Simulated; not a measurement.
Defect: interstitial H in BeS (F-43m), charge state +1. Calculation: PBE, PAW (plane waves to 420 eV).

64-site cell at the relaxed PBE lattice, a 2×2×2 k-point mesh shifted by half a step, smearing 0.01 eV, spin-restricted, no finite-size correction. No zero-point or tunnelling terms. The charge state is imposed; whether it is stable for some Fermi level was not computed. Sites that were not tried may lie lower.

Relaxed starting cell (atoms counted from 1):

```
CELL_PARAMETERS angstrom
      9.75207     0.00000     0.00000
      0.00000     9.75207     0.00000
      0.00000     0.00000     9.75207
ATOMIC_POSITIONS crystal
  Be 0.99733 0.00405 0.00091
  Be 0.99495 0.00058 0.49641
  Be 0.99959 0.50230 0.00136
  Be 0.99884 0.50127 0.50030
  Be 0.50820 0.99815 0.00966
  Be 0.49945 0.00405 0.49878
  Be 0.50083 0.50434 0.00229
  Be 0.49990 0.50230 0.50105
  S  0.12480 0.12708 0.12557
  S  0.12111 0.12690 0.62257
  S  0.12477 0.62732 0.12569
  S  0.12397 0.62594 0.62543
  S  0.62763 0.12869 0.12909
  S  0.62410 0.12708 0.62626
  S  0.62526 0.62819 0.12673
  S  0.62422 0.62732 0.62623
  Be 0.99962 0.25251 0.25124
  Be 0.99740 0.25190 0.75282
  Be 0.99882 0.75142 0.25017
  Be 0.99497 0.74750 0.74958
  Be 0.50067 0.25338 0.25306
  Be 0.50871 0.26138 0.74738
  Be 0.49995 0.75219 0.25122
  Be 0.49947 0.74972 0.75282
  S  0.12486 0.37671 0.37633
  S  0.12473 0.37664 0.87592
  S  0.12400 0.87653 0.37484
  S  0.12096 0.87344 0.87615
  S  0.62521 0.37774 0.37698
  S  0.62805 0.38068 0.87760
  S  0.62416 0.87745 0.37627
  S  0.62408 0.87721 0.87584
  Be 0.24943 0.00205 0.25069
  Be 0.20590 0.95787 0.70737
  Be 0.24887 0.50346 0.25244
  Be 0.24942 0.50170 0.75088
  Be 0.75076 0.00130 0.25222
  Be 0.74922 0.00205 0.75089
  Be 0.74997 0.50251 0.25143
  Be 0.75098 0.50347 0.75034
  S  0.37454 0.12712 0.37500
  S  0.39475 0.14779 0.89620
  S  0.37521 0.62645 0.37537
  S  0.37454 0.62606 0.87601
  S  0.87381 0.12776 0.37527
  S  0.87353 0.12712 0.87601
  S  0.87454 0.62711 0.37601
  S  0.87390 0.62644 0.87667
  Be 0.24592 0.26137 0.01016
  Be 0.25135 0.25190 0.49885
  Be 0.25136 0.74972 0.00093
  Be 0.24811 0.74751 0.49643
  Be 0.75159 0.25338 0.00213
  Be 0.74977 0.25251 0.50108
  Be 0.74975 0.75219 0.00141
  Be 0.74871 0.75143 0.50028
  S  0.37614 0.38068 0.12951
  S  0.37446 0.37664 0.62619
  S  0.37437 0.87721 0.12555
  S  0.37468 0.87344 0.62243
  S  0.87552 0.37774 0.12668
  S  0.87487 0.37671 0.62632
  S  0.87480 0.87744 0.12563
  S  0.87338 0.87653 0.62546
  H  0.31325 0.07110 0.81467
```
Cell charge +1.

End state 1 differs by these moves (Å; atoms that move under 0.08 Å are left out):

```json
[
 {"atom": "10", "element": "S", "Δx": "-0.16", "Δy": "0.20", "Δz": "-0.16"},
 {"atom": "18", "element": "Be", "Δx": "-0.07", "Δy": "0.09", "Δz": "0.02"},
 {"atom": "22", "element": "Be", "Δx": "-0.07", "Δy": "-0.09", "Δz": "0.02"},
 {"atom": "34", "element": "Be", "Δx": "0.85", "Δy": "0.00", "Δz": "0.85"},
 {"atom": "42", "element": "S", "Δx": "-0.16", "Δy": "-0.20", "Δz": "-0.16"},
 {"atom": "49", "element": "Be", "Δx": "0.02", "Δy": "-0.09", "Δz": "-0.07"},
 {"atom": "50", "element": "Be", "Δx": "0.02", "Δy": "0.09", "Δz": "-0.07"},
 {"atom": "65", "element": "H", "Δx": "-1.24", "Δy": "0.00", "Δz": "-1.24"}
]
```

Problem. What is the computed forward and backward barriers to end state 1 (PBE, PAW)?

Solution. forward 0.36 eV, backward 0.36 eV; at the saddle point atom 65 has neighbours Be at 1.61; 2 S at 1.68 Å. The saddle point's order was not checked, and it lies on a symmetry element of the cell, where a band can be held.
